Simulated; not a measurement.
## A computed series for NaF: response to strain

The parent structure is NaF in the rock salt structure (space group Fm-3m, No. 225).

```
CELL_PARAMETERS angstrom
      0.00000     2.35059     2.35059
      2.35059     0.00000     2.35059
      2.35059     2.35059     0.00000
ATOMIC_POSITIONS crystal
  Na 0.00000 0.00000 0.00000
  F  0.50000 0.50000 0.50000
```

Cartesian axes are those of the cell as printed.

Strains are applied to the cell and any free atomic positions relax; under biaxial strain the out-of-plane vector relaxes too.

Level of theory: PBE (plane waves to 420 eV, PAW, no spin-orbit coupling).

```csv
"biaxial strain, plane normal [111], relaxed out of plane (%)",band gap (eV)
0,6.09
0.42,6.05
0.83,6.01
1.25,5.97
1.67,5.93
2.08,?
2.5,5.85
```

Question: Fit E_g = E₀ + Dε (ε in %) to the rows shown and predict the withheld row.

Answer: Least squares on the printed values gives E₀ = 6.09 eV, D = -96.0 meV per % of strain (largest residual 0.00 eV); this predicts 5.89 eV, and the run gives 5.89 eV, in agreement.

No phonon test of stability was made.

The program is a quantum-chemistry and plane-wave code.
